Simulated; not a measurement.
## Alloy series in Fe

Base system: Fe in the hcp (Mg type) structure (space group P6_3/mmc, No. 194; a = 2.429 Å, c = 3.842 Å; non-magnetic; a cell from a computed database, its experimental status unchecked).

The other end (x = 1) is Ru in the hcp (Mg type) structure (space group P6_3/mmc, No. 194): 13.32 Å³/atom, gap zero.

Ru replaces a fraction x of Fe; each row is one arrangement (x, atoms in the cell, starting space group or random), fully relaxed.

Level of theory: plane-wave PAW DFT at the PBEsol level (unnamed code 420 eV), no spin-orbit coupling.

Notes on the quantities. mixing energy: to 0.01 eV only: unlike meshes or grids.

```tsv
variant	density	mixing energy
base	9.45 g/cm³	–
x(Ru) = 0.333, 6 atoms, P-3m1	10.53 g/cm³	?
x(Ru) = 0.375, 8 atoms, P1	10.75 g/cm³	+0.06 eV/atom
x(Ru) = 0.625, 8 atoms, Pmm2	11.43 g/cm³	+0.06 eV/atom
```

Task: Complete the table.

Result: 
- x(Ru) = 0.333, 6 atoms, P-3m1, mixing energy: +0.12 eV/atom

Other magnetic orders, which the real material may have, were not ruled out. Each cell is one ordered arrangement of few atoms, which overstates ordering effects compared with a random alloy. No phonon test of stability was made. Seeded moments were not kept for x(Ru) = 0.333, 6 atoms, P-3m1, the base, x(Ru) = 0.375, 8 atoms, P1 and x(Ru) = 0.625, 8 atoms, Pmm2. Spin-polarised in the final run: Fe3Ru5; the other runs are not. This is not the structure that Fe has at room temperature and ambient pressure.
